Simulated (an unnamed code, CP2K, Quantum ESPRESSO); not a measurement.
**CaBr2 (Pnnm, 6 atoms in the cell) computed with different codes at matched settings**

Relaxation of cell and atoms.

```xyz
6
Lattice="6.6550 0.0000 0.0000 0.0000 6.9055 0.0000 0.0000 0.0000 4.3658" Properties=species:S:1:pos:R:3 pbc="T T T"
Ca     0.0000     0.0000     0.0000
Ca     3.3275     3.4528     2.1829
Br     1.8331     2.2614     0.0000
Br     4.8219     4.6442     0.0000
Br     5.1606     1.1914     2.1829
Br     1.4944     5.7141     2.1829
```

Shared settings, as the unnamed code writes them: kpoints.mp_grid.grid = 2 2 3; scf.occupations.method = fixed. Potentials and cutoffs stand in the table.

```csv
code,model,final volume (Å³/atom),gap on the mesh (eV),cutoff
CP2K,"PBEsol, GPW, DZVP-MOLOPT-SR-GTH basis, GTH-PBE potentials (GTH_POTENTIALS)",32.16,4.440,grid 500 Ry
Quantum ESPRESSO,"PBEsol, GBRV 1.5 ultrasoft (PBESOL) pseudopotentials",32.36,4.464,40 Ry
unnamed code,"PBEsol, PAW files made with PBE",31.93,4.507,default
```

Gaps are read on the mesh.

The spread over the programs that give each value: final volume within 0.43 Å³/atom; gap on the mesh within 0.067 eV. The relaxations ended unequally tight: the largest force left is 0.018 eV/Å in Quantum ESPRESSO, 0.003 eV/Å in the unnamed code and 0.0005 eV/Å in CP2K. The atoms also ended at different positions in the cell, so part of the spread may come from incomplete relaxation rather than from the codes or potentials.

CP2K uses small atom-centred bases, whose incompleteness enters pressures, forces and empty levels differently from a plane-wave cutoff. The programs treat the finite-basis stress differently while the cell relaxes: the unnamed code adds an estimate of it.

The starting cell comes from a database of computed structures (which also holds hypothetical and non-ambient phases and stackings), without a prior relaxation at this level.

Left out of this page: SIESTA (failed or unconverged).

Keys are those of the unnamed code.
